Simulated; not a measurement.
System: wurtzite ZnTe (metastable phase). Method: PBE-D4 (PAW).

Run with plane-wave cutoff 520 eV, 12×12×6 k mesh (along the axes of the cell as run), Fermi–Dirac smearing 0.01 eV, scalar-relativistic PAW data made under PBE.

Response to compression and expansion:

Shape and atoms are relaxed at each volume.

| V (Å³/atom) | P (GPa) | direct gap at Γ (eV) | c (Å) | a (Å) |
|---|---|---|---|---|
| 27.066 | 2.20 | 1.507 | 6.986 | 4.230 |
| 27.630 | 1.04 | 1.408 | 7.030 | 4.261 |
| 28.194 | 0.00 | 1.312 | 7.073 | 4.291 |
| 28.758 | -0.93 | 1.220 | 7.116 | 4.320 |
| 29.322 | -1.75 | 1.131 | 7.158 | 4.350 |

A straight line through the gaps at Γ against ln V gives a volume deformation potential dE_g(Γ)/d ln V of -4.7 eV: the gap at Γ widens under compression.

Note: the bulk modulus comes from volumes at which shape and atoms were relaxed.

Spin–orbit coupling is not included; with these elements it can move the gap by several tenths of an eV or more.
